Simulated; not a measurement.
Substrate model: Si(111) 1x1 surface, 6 top atoms, 3 bilayers, bottom bilayer H-capped and fixed, every top atom capped by H; cell 11.5 x 6.6 Å; about 7 Å thick over the host's atoms, 18 atoms held. These are PBE-D3(BJ) (plane waves to 420 eV, PAW) values and carry that method's errors. k mesh 1 x 2 x 1. The slab states were run without spin polarisation. A thicker slab, a larger cell or a denser mesh can move such energies by a tenth of an eV or more. No zero-point or entropy terms are included. Each state was relaxed from one prepared geometry.

One HF a cell is brought to the product of an earlier step (HF adds across Si-Si bond number 2 of a surface Si: F to it, H to its neighbour). Relaxed result near the molecule:

```
atom    x (Å)  y (Å)   z (Å)
------  -----  -----  ------
Si(16)  3.883  6.720   9.505
Si(17)  6.918  3.968  11.034
Si(18)  5.852  1.019   8.705
Si(19)  3.841  4.566   8.641
Si(20)  5.754  1.101   6.380
Si(21)  3.773  4.468   6.331
H(30)   3.845  6.698  11.002
H(31)   7.813  4.648  12.009
Si(32)  7.827  0.067   9.487
Si(35)  7.846  4.457   8.914
H(46)   7.785  0.091  10.982
H(47)   9.858  3.317  11.024
F(p0)   6.933  2.411  11.539
H(p1)   5.939  2.436   9.162
F(q0)   5.412  4.442  11.353
H(q1)   5.171  3.959   8.883
F(r0)   9.049  1.353  12.924
H(r1)   8.266  1.681  12.519
```

Q: What is the adsorption energy against the free HF and the slab before, and how much of it is dispersion?

A: -0.24 eV (negative: bound); the D3 term gives -0.08 eV of it. Its closest contacts to the rest of the cell: H(r1)...F(p0) 1.81 Å, H(r1)...H(46) 2.26 Å, F(r0)...H(46) 2.64 Å.
